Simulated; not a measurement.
System: interstitial Li in theta Al2O3 (charge state +1). Calculation: PBE, PAW (plane waves to 420 eV).

Settings: 120 host sites, the relaxed PBE lattice, the Γ point alone, smearing 0.01 eV, spin-restricted, no image-charge correction. No zero-point or tunnelling terms. The host's phase is taken as given; its stability against other phases was not computed. The charge state is imposed; whether it is stable for some Fermi level was not computed. Sites that were not tried may lie lower. The start lies 0.55 eV above the lowest site run (PBE).

Barriers: single points on a 2×2×2 k-point mesh shifted by half a step at the bands' geometries.

The step: a direct jump of one Li atom; the atom moves 2.95 Å along (0.00, -1.00, 0.00) of the unit cell; the moving atom starts with neighbours 2 Al at 2.06; 2 O at 1.86, 3 O at 2.01, O at 2.01 Å and ends with 2 Al at 2.06; 2 O at 1.86, 3 O at 2.01, O at 2.01 Å.

Task: What migration barrier of this step does PBE, PAW give?

Result: 0.082 eV, the same both ways. At the saddle the moving atom has neighbours 2 O at 1.69, O at 2.19, O at 2.20 Å. The check of the saddle point's order was inconclusive, and it lies on a symmetry element of the cell, where a band can be held.
